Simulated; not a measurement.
Base system: VO2 in the rutile structure (space group P4_2/mnm, No. 136; a = 4.584 Å, c = 2.839 Å; ferromagnetic).

(Cell as relaxed with PBE.)

Levels (PAW, earlier PAW set): PBE (420 eV, scalar-relativistic without spin-orbit coupling); r2SCAN (500 eV, without spin-orbit coupling).

Each level relaxes its own structure.

```json
[
 {"base": "volume per atom", "PBE": "9.94 Å³", "r2SCAN": "9.73 Å³"},
 {"base": "lattice parameter a", "PBE": "458.4 pm", "r2SCAN": "454.1 pm"},
 {"base": "band gap", "PBE": "zero", "r2SCAN": "zero"},
 {"base": "largest site moment", "PBE": "0.83 μB", "r2SCAN": "0.89 μB"}
]
```

The change: spin polarisation is switched off and the cell is relaxed again.

```csv
quantity,PBE,r2SCAN
energy relative to the base (σ→0) (to 0.01 eV only: unlike meshes or grids),+0.03 eV/atom,…
lattice parameter a,461.3 pm,…
```

Problem. Predict the r2SCAN column.

Solution. 
- energy relative to the base (σ→0) (to 0.01 eV only: unlike meshes or grids), r2SCAN: +0.07 eV/atom
- lattice parameter a, r2SCAN: 456.5 pm

PBE's energy relative to the base lies 0.045 eV/atom below r2SCAN's; PBE's lattice parameter a lies 4.8 pm above r2SCAN's (1.1 %). Neither level is exact; r2SCAN is the comparison here, not a measurement.

Other magnetic orders, which the real material may have, were not ruled out. Stability against distortions was not tested. No Hubbard U is applied, and correlation can decide whether such a compound is a metal. Spin-polarised in the final run: PBE base and r2SCAN base; the other runs are not.
